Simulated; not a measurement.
Start from HgS in the zinc blende structure (space group F-43m, No. 216).

```
HgS
1.0
    0.00000     2.93793     2.93793
    2.93793     0.00000     2.93793
    2.93793     2.93793     0.00000
Hg S
1 1
Direct
  0.00000   0.00000   0.00000
  0.25000   0.25000   0.25000
```

Cartesian axes are those of the cell as printed.

All numbers come from PBEsol/PAW, no spin-orbit coupling.

Base values:

Volume per atom: 25.36 Å³

Modification: tensile biaxial strain of 2.50 % in the plane normal to [111], as in epitaxy on a mismatched substrate; the out-of-plane cell vector and the atoms relax.

What does the calculation give for the volume per atom and valley order after the change?

The volume per atom increases by 0.69 Å³ to 26.05 Å³; the valley order (the lowest conduction-band minima on the path, energy above the VBM, named in the base's zone) amounts to Γ 0.02 eV; L along [111] 1.12 eV.

Unstrained, the crystal has no gap at this level: filled and empty bands touch at Γ, and the strain splits them. With Hg present, spin-orbit coupling, left out here, can change or undo so small a gap. Stability against distortions was not tested. All final runs are without spin polarisation.
